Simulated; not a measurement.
Take Cu in the fcc (Cu type) structure (space group Fm-3m, No. 225; a = 3.577 Å; relaxed with 0.1 eV smearing) as the base. Axes: x, y, z lie along the cube axes.

All numbers come from r2SCAN (plane waves to 500 eV, PAW, no spin-orbit coupling).

For the base:

* **Shortest interatomic distance**: 2.529 Å
* **Pressure**: 0.0 GPa

The change: uniaxial strain ε_zz = −1.50 %, all other strain components held at zero; the atoms relax in the strained cell.

### Question
What happens to the shortest interatomic distance?

### Answer
The shortest interatomic distance decreases by 0.019 Å to 2.510 Å.

### Question
Predict the new energy relative to the base.

### Answer
The energy increases by 1.7 meV/atom.

### Question
Predict the new pressure.

### Answer
The pressure (mean of the normal stresses, compression positive) goes from zero to 2.6 GPa.

Stability against distortions was not tested. The final runs are not spin-polarised.

The program is a first-principles code.
